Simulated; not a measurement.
LiBr under a change: strain tensor (xx, yy, zz, yz, xz, xy) = (−1.73, −2.27, +0.85, +0.24, +0.54, −0.39) %

The reference is LiBr in the rock salt structure (space group Fm-3m, No. 225; a = 5.511 Å). Axes: x, y, z lie along the cube axes.

The change: strain tensor (xx, yy, zz, yz, xz, xy) = (−1.73, −2.27, +0.85, +0.24, +0.54, −0.39) %; the atoms relax in the strained cell.

Computed with Kohn–Sham DFT with the PBE functional, run with PAW and 420 eV plane waves, no SOC. Γ-centred 10×10×10 mesh, Fermi–Dirac width 0.05 eV.

The space group goes from Fm-3m (No. 225) to P-1 (No. 2) and the shortest interatomic distance falls by 0.063 Å (2.756 Å → 2.693 Å). The energy goes up by 3.1 meV/atom and the pressure (mean of the normal stresses, compression positive) goes from zero to 0.93 GPa. The band gap increases by 0.08 eV, from 4.91 eV to 4.99 eV and the gap character comes out as direct at Γ. The valence-band top at Γ (three highest levels, from the VBM) amounts to 0.00, -0.09, -0.13 eV and the valley order (the lowest conduction-band minima on the path, energy above the VBM, named in the base's zone) changes from Γ 4.91 eV; L along ⟨111⟩ 5.62 eV; X along ⟨100⟩ 6.23 eV to Γ 4.99 eV; L along [11-1] 5.52 eV; L along [1-1-1] 5.57 eV; L along [111] 5.59 eV. The stress (xx, yy, zz, yz, xz, xy; compression positive) amounts to (1.12, 1.30, 0.37, -0.09, -0.21, 0.17) GPa.

No phonon test of stability was made. Labels are those of the standard path for the cell's own space group.
